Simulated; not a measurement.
A structure of HfO2-1T on HfO2-1T (facing O atop O, which symmetry holds and which is mostly a maximum against sliding) off equilibrium:

```
CELL_PARAMETERS angstrom
      3.24211     0.00000     0.00000
     -1.62105     2.80775     0.00000
      0.00000     0.00000    26.11000
ATOMIC_POSITIONS crystal
  O  0.66667 0.33333 0.34470
  Hf 0.00000 0.00000 0.39075
  O  0.33333 0.66667 0.43681
  O  0.33333 0.66667 0.56319
  Hf 0.66667 0.33333 0.60925
  O  0.00000 0.00000 0.65530
```

Level of theory: PBE+D3(BJ) (plane waves to 420 eV, PAW). No spin–orbit coupling. Its k-point mesh 12×12×1, Fermi–Dirac width 0.01 eV. A dipole correction is on.

Problem. What forces act on the atoms (eV/Å, in the order given)?

Solution. 
```csv
atom,Fx,Fy,Fz
O1,0.000,0.000,3.408
Hf2,0.000,0.000,0.036
O3,0.000,0.000,-3.400
O4,0.000,0.000,3.400
Hf5,0.000,0.000,-0.036
O6,0.000,0.000,-3.408
```
